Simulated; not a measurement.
We consider antifluorite Rb2S, described by r²SCAN+rVV10 (plane waves, PAW).

Input file:

Input:
```yaml
crystal:
  lattice:
    - [0.0, 3.8533940128, 3.8533940128]
    - [3.8533940128, 0.0, 3.8533940128]
    - [3.8533940128, 3.8533940128, 0.0]
  atoms:
    - { symbol: Rb, position: [0.25, 0.25, 0.25] }
    - { symbol: Rb, position: [0.75, 0.75, 0.75] }
    - { symbol: S, position: [0.0, 0.0, 0.0] }
basis:
  ecutwfc: 560
  ecutrho_ratio: 4
  xc_grid: 3
kpoints:
  mp_grid: { grid: [8, 8, 8] }
  band_path:
    path:
      - [0.0, 0.0, 0.0]
      - [0.0625, 0.0, 0.0625]
      - [0.125, 0.0, 0.125]
      - [0.1875, 0.0, 0.1875]
      - [0.25, 0.0, 0.25]
      - [0.3125, 0.0, 0.3125]
      - [0.375, 0.0, 0.375]
      - [0.4375, 0.0, 0.4375]
      - [0.5, 0.0, 0.5]
      - [0.5625, 0.125, 0.5625]
      - [0.625, 0.25, 0.625]
      - [0.375, 0.375, 0.75]
      - [0.328125, 0.328125, 0.65625]
      - [0.28125, 0.28125, 0.5625]
      - [0.234375, 0.234375, 0.46875]
      - [0.1875, 0.1875, 0.375]
      - [0.140625, 0.140625, 0.28125]
      - [0.09375, 0.09375, 0.1875]
      - [0.046875, 0.046875, 0.09375]
      - [0.083333, 0.083333, 0.083333]
      - [0.166667, 0.166667, 0.166667]
      - [0.25, 0.25, 0.25]
      - [0.333333, 0.333333, 0.333333]
      - [0.416667, 0.416667, 0.416667]
      - [0.5, 0.5, 0.5]
      - [0.5, 0.45, 0.55]
      - [0.5, 0.4, 0.6]
      - [0.5, 0.35, 0.65]
      - [0.5, 0.3, 0.7]
      - [0.5, 0.25, 0.75]
      - [0.5, 0.166667, 0.666667]
      - [0.5, 0.083333, 0.583333]
    npoints: 1
hamiltonian:
  xc: r2scan
  dispersion: rvv10
  pseudopotentials: { kind: paw }
scf:
  occupations: { method: fermi_dirac, width: 0.01 }
  convergence: { dr2_threshold: 0.0000000003 }
output:
  forces: true
  stress: true
  eigenvalues: true
  write_bands: true
```

From the output:

```
Crystal: 3 atoms, lattice volume = 114.435 Å³
Basis set: ecut = 560 eV, 3479 PW (Γ), exchange–correlation on 135×135×135 points (27 copies of the dense FFT grid, shifted against one another)
Bands: 16, of which v1, the nominal top of the filled ones, is band 12 counted from 1 (11 counted from 0)
Symmetry: 48 space group operations
Space group: Fm-3m (ITA 225), of the structure as read, at distance tolerance 4.9e-5 Å
k-points: 29 of 512
Functional: x = r2scan, c = r2scan + rvv10(b = 11.95, C = 0.0093); τ floored in thin density (d = 2e-4 eV/Å³)
SCF iter   1: F=—  HF=-7461.831773 eV  |F-HF|=—  |Δ(HF+E_count)|=         —  Δρ=3.64e-3  dr2=7.37e-3  dr2_τ=4.63e-3
SCF iter   2: F=—  HF=-7461.865221 eV  |F-HF|=—  |Δ(HF+E_count)|=   3.34e-2  Δρ=1.91e-3  dr2=1.60e-3  dr2_τ=2.19e-4
  ...
SCF iter   7: F=—  HF=-7461.865771 eV  |F-HF|=—  |Δ(HF+E_count)|=   1.99e-8  Δρ=8.69e-7  dr2=1.46e-9  dr2_τ=1.96e-11
SCF iter   8: F=-7461.865771 eV  HF=-7461.865771 eV  |F-HF|=1.55e-11  |Δ(HF+E_count)|=  2.89e-10  Δρ=1.33e-7  dr2=2.05e-11  dr2_τ=1.12e-12
SCF 1 converged in 8 iterations: F = -7461.865771 eV  dr2 = 2.05e-11
SCF converged after 8 iterations
Free energy (F): -7461.865771 eV
Internal energy: -7461.865771 eV  (E = F + TS)
E sigma→0 (E₀):  -7461.865771 eV
Fermi energy:    4.247969 eV
--- Forces (eV/Å), atoms counted from 1 ---
  atom   1  Rb    -0.00000000     0.00000000     0.00000000
  atom   2  Rb    -0.00000000     0.00000000    -0.00000000
  atom   3  S     -0.00000000    -0.00000000    -0.00000000
--- Stress (GPa, compression-positive) ---
       -0.000120       0.000000       0.000000
       -0.000000      -0.000120      -0.000000
        0.000000      -0.000000      -0.000120
  P = ⅓ Tr σ = -0.0001 GPa (-0.001 kbar)
```

The PAW data were made under PBE.
